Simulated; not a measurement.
Structure of liquid or glassy (it is in mid-quench) carbon (C₇₂) (periodic cell): The frame is taken from the quench, at a set temperature of 3262 K (mean kinetic temperature of the ramp that ends there 3332 K), run with the CHGNet potential and a short-range wall. The volume is set by the preparation, not predicted. It is a model cell: composition and starting density were chosen by hand, and all elements were melted together. The stretch lasted under a few ps.

```
C
1.0
    8.55053     0.00000     0.00000
    0.00000     8.55053     0.00000
    0.00000     0.00000     8.55053
C
72
Direct
  0.05840   0.71091   0.74803
  0.84991   0.74250   0.99485
  0.08632   0.32821   0.96984
  0.07079   0.28470   0.41376
  0.75422   0.98565   0.51564
  0.84265   0.45818   0.60139
  0.40480   0.17557   0.19415
  0.42138   0.31987   0.11594
  0.58713   0.45558   0.65555
  0.65731   0.79717   0.12216
  0.48946   0.82401   0.69140
  0.97622   0.53693   0.52501
  0.64255   0.80062   0.72523
  0.82164   0.52119   0.10458
  0.16608   0.15793   0.96970
  0.73844   0.55656   0.64637
  0.14491   0.35310   0.15655
  0.14724   0.20813   0.29286
  0.89053   0.21507   0.76947
  0.55551   0.92972   0.24443
  0.98389   0.97996   0.36701
  0.37576   0.93437   0.64048
  0.20689   0.46392   0.88538
  0.02131   0.45113   0.39013
  0.68266   0.30410   0.03170
  0.52693   0.05133   0.15490
  0.34042   0.17450   0.35379
  0.45493   0.20214   0.58715
  0.90735   0.64911   0.08640
  0.75126   0.93671   0.67229
  0.75858   0.70817   0.73550
  0.29471   0.45317   0.14050
  0.57631   0.68424   0.18853
  0.62128   0.97293   0.42580
  0.31385   0.13382   0.82666
  0.24884   0.59617   0.98010
  0.15295   0.82549   0.76503
  0.41484   0.68775   0.27787
  0.13925   0.74836   0.33142
  0.45599   0.65954   0.79089
  0.25133   0.81614   0.62108
  0.65144   0.11188   0.07676
  0.50320   0.36699   0.53257
  0.92549   0.31047   0.91113
  0.26466   0.85182   0.87501
  0.27120   0.74840   0.24187
  0.07834   0.49685   0.25939
  0.79362   0.88131   0.04909
  0.20736   0.89718   0.03372
  0.04770   0.65543   0.59570
  0.60720   0.38159   0.14786
  0.92636   0.22772   0.47293
  0.47130   0.06063   0.55337
  0.91120   0.70667   0.83967
  0.08653   0.08467   0.22552
  0.38212   0.24955   0.75038
  0.82252   0.38627   0.99848
  0.34078   0.97287   0.78788
  0.14359   0.76047   0.49180
  0.39056   0.50216   0.31340
  0.14459   0.03893   0.06507
  0.80097   0.05371   0.79307
  0.86982   0.08584   0.43678
  0.19692   0.73611   0.07800
  0.35164   0.41812   0.79815
  0.39662   0.36957   0.42397
  0.73948   0.03859   0.97202
  0.49285   0.50810   0.75294
  0.86862   0.30005   0.62606
  0.37969   0.71252   0.91586
  0.05601   0.65604   0.18654
  0.64129   0.54651   0.14275
```

Calculation: PBE, scalar-relativistic without spin-orbit coupling (plane waves to 420 eV, PAW). Sampling: one k-point at (1/4, 1/4, 1/4); Fermi-Dirac width 0.1 eV; no spin polarisation.

### Question
What static pressure (without the ions' kinetic part) does the frame have on this sampling and cutoff?

### Answer
11.57 GPa

### Question
Which atoms bear the largest forces, and how large is the r.m.s. force component?

### Answer
C29 (14.28 eV/Å along [0.58, -0.39, 0.72]), C2 (12.70 eV/Å along [0.06, 0.67, -0.74]), C28 (11.51 eV/Å along [0.08, 0.75, 0.66]), C31 (11.21 eV/Å along [0.60, -0.80, -0.04]), C13 (10.78 eV/Å along [-0.30, 0.93, -0.20]), C1 (10.59 eV/Å along [-0.88, -0.39, 0.26]), C68 (10.27 eV/Å along [-0.81, 0.17, 0.57]), C10 (9.95 eV/Å along [0.01, 0.90, 0.44]). The r.m.s. component is 3.82 eV/Å.
